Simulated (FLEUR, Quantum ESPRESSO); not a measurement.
**One structure in several programs: ErH₃ (P6_3/mmc, 8 atoms in the cell)**

Self-consistent single point.

```
ErH3
1.0
    3.48320     0.00000     0.00000
   -1.74160     3.01654     0.00000
    0.00000     0.00000     5.90347
Er H
2 6
Direct
  0.66667   0.33333   0.75000
  0.33333   0.66667   0.25000
  0.00000   0.00000   0.00000
  0.00000   0.00000   0.50000
  0.66667   0.33333   0.40272
  0.33333   0.66667   0.59728
  0.33333   0.66667   0.90272
  0.66667   0.33333   0.09728
```
Moments meant for the start (each program seeds them in its own way; μB, in the order of the atoms Er Er H H H H H H): 3.0 3.0 0.0 0.0 0.0 0.0 0.0 0.0.

All programs got the same cell, k-point mesh and kind of occupations, and both runs were spin-polarised, though FLEUR started from 2.0 μB on each Er instead of 3.0 (in FLEUR's words: jspins = 2; fermiSmearingEnergy = 0.00499791 Htr; mesh (inpgen div1-3) = 7 7 4); potentials, basis and cutoffs are each program's usual ones.

| code | model | largest force (eV/Å) | size of the net moment (μB/atom) | cutoff |
|---|---|---|---|---|
| FLEUR | LDA (Perdew-Zunger), all-electron FLAPW (FLEUR), scalar-relativistic valence | 0.316 | 0.63 | Kmax 4 1/bohr |
| Quantum ESPRESSO | LDA (PZ), SSSP 1.1.2 efficiency (PBE) pseudopotentials | 0.231 | 0.66 | 55 Ry |

The spread over the programs that give each value: largest force within 0.085 eV/Å; size of the net moment within 0.03 μB/atom.

The starting cell comes from a database of computed structures (which also holds hypothetical and non-ambient phases and stackings), without a prior relaxation at this level. Its lattice was rescaled by a random factor within 2.5 % of one. On FLEUR's run: Spin-orbit coupling is off. The magnetic order is the one reached from the typed start; others were not searched systematically. With U or open f shells several self-consistent states can exist. The f electrons are in the valence without U or exact exchange, which can misplace them near the Fermi level. Spin-orbit terms, which matter for f shells, are left out. Values depend on the basis (sphere radii, cutoffs, local orbitals), which need not be converged.

Task: Why do the programs differ, and what cannot be compared?

Result: Differences of this kind can come from the potentials (Quantum ESPRESSO's were made for PBE but are used here with LDA), from the open f shell, which can settle in different states from different starting moments, and from what each basis and cutoff leave unconverged. The zero of total energies and Fermi levels follows the potentials and each program's conventions, so they are not compared here. FLEUR treats all electrons, but the usual bases taken here (sphere radii, linearisation, local orbitals, empty states) were not tested for convergence, so the values are no reference for the others. Site moments depend on each program's spheres or projections; the total moment of the cell does not.

Left out of this page: unnamed code (with a known weakness of the program); GPAW (failed or unconverged).
